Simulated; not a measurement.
Worked example: self-consistent single point of CaS (Fm-3m, 2 atoms in the cell) in the unnamed code

Computed with PBEsol, default PAW files made with PBE (plane waves; the unnamed code).

Input as run:

Unnamed-code input:
```yaml
crystal:
  lattice:
    - [0.000000, 2.836465, 2.836465]
    - [2.836465, 0.000000, 2.836465]
    - [2.836465, 2.836465, 0.000000]
  atoms:
    - { symbol: Ca, position: [0.000000, 0.000000, 0.000000] }
    - { symbol: S, position: [0.500000, 0.500000, 0.500000] }
basis:
  ecutwfc: 30.9 Ry
kpoints:
  mp_grid: { grid: [8, 8, 8] }
hamiltonian:
  xc: pbesol
  pseudopotentials: { kind: paw }
scf:
  occupations: { method: fermi_dirac, width: 0.0007 Ry }
output:
  forces: true
  eigenvalues: true
  stress: true
```

Output, abridged:

```
WARN dft: RAYON_NUM_THREADS=1 ignored (pool sized by the plan → 1); use --threads N
Pseudopotentials: kind: paw
Pseudopotential: Ca, paw, valence charge 10
Pseudopotential: S, paw, valence charge 6
Crystal: 2 atoms, lattice volume = 45.642 Å³
Basis set: ecut = 420.4159175005146 eV, 893 PW (Γ), exchange–correlation on 54×54×54 points (8 copies of the dense FFT grid, shifted against one another)
Bands: 12, of which v1, the nominal top of the filled ones, is band 8 counted from 1 (7 counted from 0)
Symmetry: 48 space group operations
Space group: Fm-3m (ITA 225), of the structure as read, at distance tolerance 3.6e-5 Å
k-points: 29 of 512
PAW frozen core: Ca, regenerated for the run's functional, and the local potential with it
PAW frozen core: S, regenerated for the run's functional, and the local potential with it
Initial density: superposition of atomic densities (neutral atoms: chi_scale 0, normalization atom), corrected by the library's trained network
Initial wavefunctions: pseudopotential atomic-orbital guess
Eigensolver: davidson
Functional: x = pbesol(κ = 0.804, μ = 0.12345679012345678), c = pbesol(β = 0.046)
SCF iter   1: F=—  HF=-2683.054352 eV  |F-HF|=—  |Δ(HF+E_count)|=         —  Δρ=4.15e-3  dr2=1.27e-2  ethr=1.77e-3  ⟨swp⟩=7.4  Hψ=2489  notcnv=0
all-band conjugate gradients solve this SCF's bands
preconditioner: auto → none
SCF iter   2: F=—  HF=-2683.050096 eV  |F-HF|=—  |Δ(HF+E_count)|=   4.26e-3  Δρ=1.21e-3  dr2=4.39e-4  ethr=7.93e-5  ⟨swp⟩=2.0  Hψ=785  notcnv=0
SCF iter   3: F=—  HF=-2683.050044 eV  |F-HF|=—  |Δ(HF+E_count)|=   5.26e-5  Δρ=5.01e-4  dr2=8.68e-5  ethr=2.74e-6  ⟨swp⟩=2.1  Hψ=662  notcnv=0
SCF iter   4: F=—  HF=-2683.050070 eV  |F-HF|=—  |Δ(HF+E_count)|=   2.61e-5  Δρ=1.38e-4  dr2=4.36e-6  ethr=5.43e-7  ⟨swp⟩=2.0  Hψ=428  notcnv=0
iter 5 did not close the SCF: its close was put off for the readings that it lacked (scf_convergence_deferred on its scf_iter line)
SCF iter   5: F=-2683.050071 eV  HF=-2683.050071 eV  |F-HF|=3.07e-8  |Δ(HF+E_count)|=   1.15e-6  Δρ=1.01e-5  dr2=5.53e-8  ethr=2.72e-8  ⟨swp⟩=2.0  Hψ=458  notcnv=0
SCF iter   6: F=-2683.050071 eV  HF=-2683.050071 eV  |F-HF|=2.58e-10  |Δ(HF+E_count)|=   2.59e-9  Δρ=2.09e-6  dr2=1.29e-9  ethr=3.46e-10  ⟨swp⟩=2.4  Hψ=1211  notcnv=0
SCF 1 converged in 6 iterations: F = -2683.050071 eV  dr2 = 1.29e-9
SCF converged after 6 iterations
Free energy (F): -2683.050071 eV
Harris-Foulkes:  -2683.050071 eV  (|F-HF|=2.58e-10)
Internal energy: -2683.050071 eV  (E = F + TS)
E sigma→0 (E₀):  -2683.050071 eV
Fermi energy:    7.113024 eV
--- Per-component energies (eV) ---
  E_band       = -132.950983
  E_kinetic    = 385.905099
  E_local      = -818.370485  (includes V_loc(G=0)·N_el)
  E_nonlocal   = 92.859670
  E_hartree    = 267.920897
  E_xc         = -233.225451
  E_vxc        = -259.386325  (∫ρ·V_xc dr)
  E_paw        = -1420.985893  (= ΣΔE_a)
  E_vpaw       = -69.800835  (= ΣTr[D̂ρ^β])
  E_aug_tail   = -0.000004  (compensation charges beyond the density's cutoff)
  E_ewald      = -957.334648
  E_core_change = 0.180744  (= ΣΔE_core)
  E_smearing   = -0.000000  (= −TS)
  E_closure    = 0.000000  (closes the sum)
  Σ components = -2683.050071   (vs F -2683.050071, Δ=0.00e0)
--- Forces (eV/Å), atoms counted from 1 ---
  atom   1  Ca    -0.00000000     0.00000000     0.00000000
  atom   2  S      0.00000000    -0.00000000     0.00000000
  max |Σ_I F_I| component: 3.22e-30 eV/Å
--- Stress (GPa, compression-positive) ---
       -1.246770      -0.000000      -0.000000
        0.000000      -1.246770       0.000000
       -0.000000       0.000000      -1.246770
  P = ⅓ Tr σ = -1.2468 GPa (-12.468 kbar)
  The stress holds the Pulay correction. Without it, at fixed plane waves, as pw.x and ABINIT print it: P = -1.2485 GPa
--- Band table (eV; the first three rows and the last of 29) ---
  k-point 0: bands = ["-32.9595", "-14.0240", "-14.0240", "-14.0240", "-5.3552", "6.0073", "6.0073", "6.0073", "10.0534", "10.0913", "10.0913", "10.0913"]
  k-point 1: bands = ["-32.9576", "-14.0516", "-14.0261", "-14.0261", "-5.2424", "5.3188", "5.7728", "5.7728", "10.0736", "10.3270", "10.3270", "10.8542"]
  k-point 2: bands = ["-32.9532", "-14.1169", "-14.0311", "-14.0311", "-4.9556", "4.1189", "5.3144", "5.3144", "10.1874", "10.9239", "10.9239", "12.1861"]
  k-point 28: bands = ["-32.9429", "-14.1171", "-14.1171", "-14.0880", "-4.5821", "4.1645", "4.1645", "4.4082", "10.7680", "10.7680", "11.9715", "12.4606"]
```

The run converged in 6 iterations.

The starting cell has typed, rounded lattice constants, without a prior relaxation at this level. Its lattice was rescaled by up to half a per cent. The unnamed code's pressure includes its estimate of the finite-basis (Pulay) stress.
